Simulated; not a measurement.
Data:

```yaml
crystal:
  lattice:
    - [0.00000, 2.99786, 2.99786]
    - [2.99786, 0.00000, 2.99786]
    - [2.99786, 2.99786, 0.00000]
  atoms:
    - { symbol: I, position: [0.75000, 0.75000, 0.75000] }
    - { symbol: Cu, position: [0.00000, 0.00000, 0.00000] }
```

This is zincblende CuI, stretched equally in all directions from its relaxed PBEsol lattice constant of 5.94 Å to 6.00 Å. No spin polarisation.

Method: PBEsol, PAW, cutoff 420 eV, no spin-orbit coupling. k-mesh 10×10×10 (Γ-centred); smearing 0.05 eV (Fermi–Dirac).

Problem. What width of the top valence band does the calculation give?

Solution. 1.63 eV.

Problem. What is the computed band gap?

Solution. 1.09 eV.

Spin-orbit coupling is missing from the scalar runs, and it is large for I. The cell was held at its stretched size, so these values aren't those of relaxed CuI. Run without spin polarisation: CuI.
